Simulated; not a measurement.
Start from GaN in the zinc blende structure (space group F-43m, No. 216; a = 4.5485 Å). Axes: x, y, z lie along the cube axes.

(Cell as relaxed with PBE.)

Levels (PAW): PBE (420 eV, no spin-orbit coupling); PBEsol (420 eV, without spin-orbit coupling).

Each level relaxes its own structure.

```
base                        PBE      PBEsol
-------------------  ----------  ----------
volume per atom        11.76 Å³    11.38 Å³
lattice parameter a  8.595 bohr  8.500 bohr
band gap                1.54 eV     1.70 eV
```

One thing is altered: a free-standing slab of 2 layers (4 atoms, 2 a layer) is cut normal to [110], with 15 Å of vacuum and the in-plane cell held at bulk.

| quantity | PBE | PBEsol |
|---|---|---|
| excess energy per area of both faces (slab less bulk energy over the cell's area: twice a surface energy) | 2.59 J/m² | ___ |
| shift of the gap caused by the change | +0.64 eV | ___ |
| smallest direct gap | 2.47 eV | ___ |
| gap character | indirect, k = (0.100, 0.429, 0) in the run's primitive reciprocal basis → Γ | ___ |
| band gap | 2.18 eV | ___ |

Task: What does PBEsol give?

Result: 
- excess energy per area of both faces (slab less bulk energy over the cell's area: twice a surface energy), PBEsol: 3.05 J/m²
- shift of the gap caused by the change, PBEsol: +0.58 eV
- smallest direct gap, PBEsol: 2.52 eV
- gap character, PBEsol: indirect, k = (0.100, 0.429, 0) in the run's primitive reciprocal basis → Γ
- band gap, PBEsol: 2.28 eV

PBE's excess energy per area of both faces lies 0.46 J/m² below PBEsol's; PBE's shift of the gap caused by the change lies 0.06 eV above PBEsol's; PBE's smallest direct gap lies 0.05 eV below PBEsol's; PBE's band gap lies 0.10 eV below PBEsol's; the two agree on the gap character. Neither level is exact; PBEsol is the comparison here, not a measurement.

Slab and bulk use different k-meshes, which limits the precision of the excess energy. Stability against distortions was not tested. This is not the structure that GaN has at room temperature and ambient pressure. Labels are those of the standard path for the cell's own space group.
